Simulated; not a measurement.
A computed series for AlAs: response to strain

Base system: AlAs in the zinc blende structure (space group F-43m, No. 216; a = 5.674 Å). Axes: x, y, z lie along the cube axes.

Strains are applied to the cell and any free atomic positions relax; under biaxial strain the out-of-plane vector relaxes too.

Level of theory: DFT with PBEsol, PAW potentials and a 420 eV plane-wave cutoff, without spin-orbit coupling, earlier PAW set.

Candidates:
(a) biaxial strain +1.75 %, plane normal [110], relaxed out of plane
(b) biaxial strain +4.88 %, plane normal [001], relaxed out of plane
(c) biaxial strain −0.51 %, plane normal [001], relaxed out of plane

Notes on the quantities. energy relative to the base: free energy F.

### Question
Order them by energy relative to the base, lowest first.

### Answer
(c) biaxial strain −0.51 %, plane normal [001], relaxed out of plane (+0.4 meV/atom), (a) biaxial strain +1.75 %, plane normal [110], relaxed out of plane (+6.3 meV/atom), (b) biaxial strain +4.88 %, plane normal [001], relaxed out of plane (+33 meV/atom)

A biaxial case was relaxed in a doubled cell and then solved in the primitive one. No phonon test of stability was made.
